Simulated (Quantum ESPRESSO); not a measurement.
Several settings converged on a (001) slab of CdI2 (cut from a parent of space group no. 164; 3 atoms in the cell)

```
CELL_PARAMETERS angstrom
      4.26120     0.00000     0.00000
     -2.13060     3.69031     0.00000
      0.00000     0.00000    17.43339
ATOMIC_POSITIONS crystal
  Cd 0.00000 0.00000 0.50000
  I  0.33333 0.66667 0.59847
  I  0.66667 0.33333 0.40153
```

Base method: PBE, GBRV 1.5 ultrasoft (PBE) pseudopotentials (plane waves; Quantum ESPRESSO).

Base settings: ecutwfc = 40 Ry; ecutrho = 200 Ry; occupations = smearing; smearing = fermi-dirac; degauss = 0.000734986 Ry; mixing_mode = local-TF; potentials = {Cd: cd_pbe_v1.uspp.F.UPF, I: i_pbe_v1.uspp.F.UPF}; K_POINTS = automatic 3 3 1 0 0 0; conv_thr = 1e-10 Ry; mixing_beta = 0.3.

The count of work is k-points × plane waves × bands × iterations; it is no time. Core times come from one kind of shared machine, to one figure; runs under 30 s give none.

**The vacuum**

The mesh stays at the base's, so the ladder's end is converged at best in this setting alone.

Only quantities that move along the ladder and can be compared are tabulated; the gap is left out on so coarse a mesh.

| vacuum between outermost atoms (Å) | free energy less the last step's (meV/atom) | largest difference of a force vector from the last step's (eV/Å) | count of work / last | core time / last (rough) |
|---|---|---|---|---|
| 3.0 | -3.48 | 0.190 | 0.13 | – |
| 4.0 | -4.36 | 0.004 | 0.16 | – |
| 5.0 | 1.85 | 0.006 | 0.18 | 0.2 |
| 7.0 | 0.91 | 0.002 | 0.24 | 0.3 |
| 10.0 | -0.02 | 0.001 | 0.31 | 0.4 |
| 14.0 | -0.02 | 0.000 | 0.46 | 0.5 |
| 30.0 | 0.00 | 0.000 | 1.0 | 1 |

Smallest vacuum between outermost atoms (Å) that holds the free energy within 0.5 meV/atom of the last step, with all finer ones: 10.0, at 0.31 of the last step's count of work and about 0.4 of the last step's time; the step before is off by 0.91 meV/atom.

Smallest vacuum between outermost atoms (Å) that holds the forces within 0.005 eV/Å of the last step, with all finer ones: 7.0, at 0.24 of the last step's count of work and about 0.3 of the last step's time; the step before is off by 0.006 eV/Å.

**The k-point mesh**

Only quantities that move along the ladder and can be compared are tabulated.

```csv
K_POINTS,free energy less the last step's (meV/atom),largest difference of a force vector from the last step's (eV/Å),count of work / last,core time / last (rough)
automatic 2 2 1 0 0 0,302.42,0.034,0.064,0.4
automatic 3 3 1 0 0 0,45.44,0.005,0.091,0.4
automatic 5 5 1 0 0 0,1.78,0.001,0.16,0.5
automatic 7 7 1 0 0 0,0.09,0.000,0.24,0.5
automatic 9 9 1 0 0 0,0.01,0.000,0.34,0.6
automatic 17 17 1 0 0 0,0.00,0.000,1.0,1
```

Coarsest K_POINTS that holds the free energy within 5 meV/atom of the last step, with all finer ones: automatic 5 5 1 0 0 0, at 0.16 of the last step's count of work; the step before is off by 45 meV/atom.

Coarsest K_POINTS that holds the forces within 0.02 eV/Å of the last step, with all finer ones: automatic 3 3 1 0 0 0, at 0.091 of the last step's count of work and about 0.4 of the last step's time; the step before is off by 0.034 eV/Å.

**The plane-wave cutoff**

Moved along: ecutrho.

The mesh stays at the base's, so the ladder's end is converged at best in this setting alone.

Only quantities that move along the ladder and can be compared are tabulated; the gap is left out on so coarse a mesh.

| ecutwfc | free energy less the last step's (meV/atom) | largest difference of a force vector from the last step's (eV/Å) | count of work / last | core time / last (rough) |
|---|---|---|---|---|
| 20 Ry | 723.88 | 0.011 | 0.14 | 0.2 |
| 24 Ry | 103.95 | 0.000 | 0.18 | – |
| 28 Ry | 49.70 | 0.001 | 0.21 | 0.2 |
| 34 Ry | 44.37 | 0.000 | 0.28 | 0.2 |
| 40 Ry | 32.01 | 0.002 | 0.35 | 0.3 |
| 48 Ry | 29.96 | 0.001 | 0.47 | 0.4 |
| 80 Ry | 0.00 | 0.000 | 1.0 | 1 |

Coarsest ecutwfc that holds the forces within 0.01 eV/Å of the last step, with all finer ones: 24 Ry, at 0.18 of the last step's count of work; the step before is off by 0.011 eV/Å.

Coarsest ecutwfc that holds the free energy within 5 meV/atom: not settled: the last two steps still differ by 30 meV/atom, over half the tolerance, so the ladder does not show it.

On the base run: the starting cell has typed, rounded lattice constants, without a prior relaxation at this level. The slab is cut from that crystal, and its faces are unrelaxed. Its lattice was rescaled by up to half a per cent. The slab is a single I–Cd–I layer, so the cut breaks no bonds; spin polarisation is off, as suits this closed-shell layer.
